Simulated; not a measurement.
Start of a relaxation of wurtzite InN, (0001) cell, strained to GaN (held in plane at the lattice of GaN):

```yaml
crystal:
  lattice:
    - [3.21814, 0.00000, 0.00000]
    - [-1.60907, 2.78699, 0.00000]
    - [0.00000, 0.00000, 6.20195]
  atoms:
    - { symbol: In, position: [0.33333, 0.66667, 0.00000] }
    - { symbol: N, position: [0.33333, 0.66667, 0.37600] }
    - { symbol: In, position: [0.66667, 0.33333, 0.50000] }
    - { symbol: N, position: [0.66667, 0.33333, 0.87600] }
```

The numbers are results of PBE (plane waves to 420 eV, PAW), not measurements. No spin–orbit coupling. Its k-point mesh 12×12×5, Fermi–Dirac width 0.01 eV.

Held fixed: cell quantities a, b, angles; free forces relaxed under 0.01 eV/Å.

What does it relax into, and how much energy is released?

The energy falls by 0.518 eV, and the end has space group P6_3mc, which the start had and the run cannot lower.

```yaml
crystal:
  lattice:
    - [3.21814, 0.00000, 0.00000]
    - [-1.60907, 2.78699, 0.00000]
    - [0.00000, 0.00000, 6.20144]
  atoms:
    - { symbol: In, position: [0.33333, 0.66667, 0.01708] }
    - { symbol: N, position: [0.33333, 0.66667, 0.35892] }
    - { symbol: In, position: [0.66667, 0.33333, 0.51708] }
    - { symbol: N, position: [0.66667, 0.33333, 0.85892] }
```
